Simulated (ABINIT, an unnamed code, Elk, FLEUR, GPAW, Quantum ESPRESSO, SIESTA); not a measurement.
## One structure in several programs: MgS (P1, 2 atoms in the cell)

Self-consistent single point, at a second geometry (atoms moved at random). First geometry:

```xyz
2
Lattice="0.0000 2.5805 2.5805 2.5805 0.0000 2.5805 2.5805 2.5805 0.0000" Properties=species:S:1:pos:R:3 pbc="T T T"
Mg     0.0000     0.0000     0.0000
S      2.5805     2.5805     2.5805
```

Second geometry:
```
CELL_PARAMETERS angstrom
      0.00000     2.58050     2.58050
      2.58050     0.00000     2.58050
      2.58050     2.58050     0.00000
ATOMIC_POSITIONS crystal
  Mg 0.00964 0.98914 0.01995
  S  0.49036 0.51087 0.48005
```

Shared settings, as the unnamed code writes them: kpoints.mp_grid.grid = 9 9 9; scf.occupations.method = fermi_dirac; scf.occupations.width = 0.0007 Ry. Potentials and cutoffs stand in the table.

```json
[
 {"code": "Elk", "model": "PBE, all-electron FP-LAPW, Elk's shipped species files, LAPW+lo basis", "ΔF from the first geometry (meV/atom)": "22.9", "pressure (GPa)": "–", "largest force (eV/Å)": "–", "gap on the mesh (eV)": "2.750", "cutoff": "rgkmax 7.5"},
 {"code": "ABINIT", "model": "PBE, norm-conserving pseudopotentials (PseudoDojo nc-sr-05 PBE standard)", "ΔF from the first geometry (meV/atom)": "21.9", "pressure (GPa)": "4.17", "largest force (eV/Å)": "0.575", "gap on the mesh (eV)": "2.973", "cutoff": "42 Ha"},
 {"code": "unnamed code", "model": "PBE, default PAW files", "ΔF from the first geometry (meV/atom)": "21.7", "pressure (GPa)": "4.12", "largest force (eV/Å)": "0.571", "gap on the mesh (eV)": "2.977", "cutoff": "30.9 Ry"},
 {"code": "GPAW", "model": "PBE, GPAW PAW datasets PBE (gpaw-data 1.0.1)", "ΔF from the first geometry (meV/atom)": "21.7", "pressure (GPa)": "4.03", "largest force (eV/Å)": "0.573", "gap on the mesh (eV)": "2.981", "cutoff": "800 eV"},
 {"code": "Quantum ESPRESSO", "model": "PBE, PseudoDojo standard norm-conserving (PBE) pseudopotentials", "ΔF from the first geometry (meV/atom)": "21.9", "pressure (GPa)": "4.18", "largest force (eV/Å)": "0.575", "gap on the mesh (eV)": "2.973", "cutoff": "85 Ry"},
 {"code": "SIESTA", "model": "GGA PBE, numerical atomic orbitals TZP, PseudoDojo PBE standard norm-conserving potentials (rewritten from UPF to PSML)", "ΔF from the first geometry (meV/atom)": "28.5", "pressure (GPa)": "4.78", "largest force (eV/Å)": "0.708", "gap on the mesh (eV)": "2.835", "cutoff": "grid 350 Ry"},
 {"code": "FLEUR", "model": "PBE, all-electron FLAPW (FLEUR), scalar-relativistic valence", "ΔF from the first geometry (meV/atom)": "22.4", "pressure (GPa)": "–", "largest force (eV/Å)": "0.587", "gap on the mesh (eV)": "2.984", "cutoff": "Kmax 3.5 1/bohr"}
]
```

A dash marks a value that a program does not give, or that is left out as unsure.

Gaps are read on the mesh.

The spread over the programs that give each value: ΔF from the first geometry within 6.8 meV/atom; pressure within 0.75 GPa; largest force within 0.137 eV/Å; gap on the mesh within 0.234 eV.

SIESTA uses small atom-centred bases, whose incompleteness enters pressures, forces and empty levels differently from a plane-wave cutoff. Elk and FLEUR treat all electrons, but the usual bases taken here (sphere radii, linearisation, local orbitals, empty states) were not tested for convergence, so the values are no reference for the others. The unnamed code's pressure is given at a fixed set of plane waves, as the other plane-wave codes print theirs. In the gap, Elk (by 0.225) and SIESTA (by 0.140) lie more than 0.12 eV from the median of the plane-wave programs. In the force vectors, SIESTA (by 0.134) lies more than 0.08 eV/Å from the median of the plane-wave programs.

The starting cell has typed, rounded lattice constants, without a prior relaxation at this level. Its lattice was rescaled by a random factor within 2.5 % of one. For this run, on top of that: atoms moved at random.

Left out of this page: CP2K (unsound by tests on forces, stress, charge or solver warnings).

Keys are those of the unnamed code.
